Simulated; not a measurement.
Start from Be in the hcp (Mg type) structure (space group P6_3/mmc, No. 194; relaxed with 0.1 eV smearing).

```
Be
1.0
    2.26274     0.00000     0.00000
   -1.13137     1.95959     0.00000
    0.00000     0.00000     3.56641
Be
2
Direct
  0.66667   0.33333   0.75000
  0.33333   0.66667   0.25000
```

Cartesian axes are those of the cell as printed.

Method: PBE (plane waves to 420 eV, PAW, no SOC).

Before the change:

The pressure comes out as 0.0 GPa.

It is then changed as follows: uniaxial strain ε_xx = −2.00 %, all other strain components held at zero, atoms relaxed at fixed cell.

How does this affect the pressure and energy relative to the base?

The pressure (mean of the normal stresses, compression positive) goes from zero to 2.5 GPa; the energy rises by 3.3 meV/atom.

No phonon test of stability was made.

The program is a quantum-chemistry and plane-wave code.
